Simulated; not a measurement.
**Predicting one run from its neighbours: the energy against the cutoff, MgH₂ (Cmm2, 6 atoms in the cell)**

```yaml
crystal:
  lattice:
    - [4.53356, 0.00000, 0.00000]
    - [0.00000, 4.53356, 0.00000]
    - [0.00000, 0.00000, 3.02906]
  atoms:
    - { symbol: Mg, position: [0.00000, 0.00000, 0.01651] }
    - { symbol: Mg, position: [0.50000, 0.50000, 0.50000] }
    - { symbol: H, position: [0.30400, 0.30400, 0.00000] }
    - { symbol: H, position: [0.80400, 0.19600, 0.50000] }
    - { symbol: H, position: [0.19600, 0.80400, 0.50000] }
    - { symbol: H, position: [0.69600, 0.69600, 0.00000] }
```

Computed with PBE (plane waves, PAW).

Base settings: basis.ecutwfc = 420 eV; kpoints.mp_grid.grid = 6 6 8; hamiltonian.xc = pbe; hamiltonian.pseudopotentials = {kind: paw} (the program's default PAW files); scf.occupations.method = fermi_dirac; scf.occupations.width = 0.01 eV.

The last step of the ladder, which sets the zero, is basis.ecutwfc = 1010 eV.

The starting cell has typed, rounded lattice constants, without a prior relaxation at this level. Its lattice was rescaled by up to half a per cent. One atom was moved a little off its site on purpose.

An empirical form for the window shown: the miss falls exponentially with the largest wave vector, which goes as √cutoff: ln(ΔF) = a + b·√cutoff.

| basis.ecutwfc | √cutoff (√eV) | F less the last step's (meV/atom) | ln of it |
|---|---|---|---|
| 230 eV | 15.166 | 221.00 | 5.398 |
| 250 eV | 15.811 | 108.22 | 4.684 |
| 295 eV | 17.176 | 24.87 | 3.214 |
| 335 eV | 18.303 | ? | ? |
| 380 eV | 19.494 | 3.01 | 1.102 |

Q: Fit the line to the 4 rows given and predict the withheld one.

A: Means: x̄ = 16.912, ȳ = 3.5995. Σ(x − x̄)(y − ȳ) = -10.88 and Σ(x − x̄)² = 11.00, so b = -0.9898 and a = ȳ − b·x̄ = 20.339; ΔF halves for each 0.70 in √cutoff. The largest residual of the fitted rows is 0.12. At x = 18.303 the line gives 2.223, that is 9.23 meV/atom. The run gave 8.30 meV/atom, a miss of 0.93 meV/atom (11 %). The table is a window of a longer ladder. The rows were chosen because the form fits them, the withheld one included, so this shows the method and is no test of the form.

Left out of this page: 10 runs of the series outside the window shown, repeating another row's setting, or not comparable.

Keys are those of the program.
